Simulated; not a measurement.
## fcc Ag (1 1 1) on 4H silicon carbide (0 0 1) (film strained to the substrate, faces as cut)

A periodic stack without vacuum, fcc Ag (1 1 1) on 4H silicon carbide (0 0 1) (film strained to the substrate, faces as cut): substrate slab Si8C8, film Ag4, surface cells [[0, 1], [-1, 0]] and [[0, -1], [1, -1]], film strained by +5.5 and +5.5 %, faces C/Si and Ag/Ag as cut (like faces can put a slab off its formula).

The start was prepared with a machine-learned potential, and the result is one local minimum, with the in-plane cell held and forces under 0.04 eV/Å; the film can end far from its bulk form.

These are PBE (plane waves to 420 eV, PAW) values and carry that method's errors. No spin–orbit coupling; the runs are not spin-polarised; PBE gaps are too small against experiment. Its k-point mesh 12×12×1, Fermi–Dirac width 0.05 eV.

- interface area = 8.3 Å²
- period = 29.62 Å
- gaps between the outermost planes at the two interfaces = 2.25 and 2.22 Å
- Ag–Si contacts across the interfaces within 1.22 times the sum of covalent radii = 2, mean 2.73 Å
- Ag–C contacts across the interfaces within 1.22 times the sum of covalent radii = 1, mean 2.22 Å
- estimate of the barrier = withheld, since the two interfaces are unlike
- slope of the mean potential energy in the substrate = -7.8 MV/cm × e

```
CELL_PARAMETERS angstrom
      3.09316    -0.00099    -0.07635
      1.54635     2.67882    -0.08015
     -0.73300     0.42494    29.64168
ATOMIC_POSITIONS crystal
  Si 0.94318 0.87009 0.13951
  Si 0.02368 0.87218 0.31065
  Si 0.31679 0.20451 0.22518
  Si 0.56928 0.53571 0.05344
  C  0.97361 0.87092 0.20419
  C  0.89440 0.86882 0.03583
  C  0.34727 0.20526 0.28988
  C  0.60033 0.53646 0.11913
  Si 0.10417 0.87439 0.48168
  Si 0.18685 0.87386 0.65408
  Si 0.47779 0.20872 0.56723
  Si 0.73062 0.53987 0.39621
  C  0.13451 0.87526 0.54618
  C  0.05406 0.87293 0.37514
  C  0.50820 0.21013 0.63207
  C  0.76107 0.54079 0.46085
  Ag 0.73442 0.86389 0.73008
  Ag 0.11330 0.18321 0.80802
  Ag 0.48382 0.51718 0.88409
  Ag 0.85505 0.85102 0.96101
```
